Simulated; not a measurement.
Take Mo in the bcc (W type) structure (space group Im-3m, No. 229; a = 3.1607 Å) as the base.

Structures relaxed with PBE, no spin-orbit coupling.

Base:

Simulated powder pattern, Cu Kα, λ = 1.54184 Å (kinematic, ideal powder, no thermal factors, no anomalous dispersion; the 8 strongest lines at most, above 2 %, up to 2θ = 90°):

```tsv
2θ (°)	I/Imax (%)	hkl
40.36	100	(110)
58.39	16	(200)
73.37	33	(211)
87.24	11	(220)
```

After one change:

Simulated powder pattern, Cu Kα, λ = 1.54184 Å (kinematic, ideal powder, no thermal factors, no anomalous dispersion; the 12 strongest lines at most, above 2 %, up to 2θ = 90°):

```csv
2θ (°),I/Imax (%)
41.09,100
59.51,16
74.87,33
89.16,11
```

Problem. What was done to the base?
(A) P = 15 GPa
(B) P = −1 GPa
(C) P = 30 GPa
(D) P = 3 GPa

Solution. A, P = 15 GPa. Its volume per atom is 14.99 Å³ against 15.79 Å³, and its space group is Im-3m (No. 229).

Each relaxation kept the symmetry of its starting cell; stability was not tested.
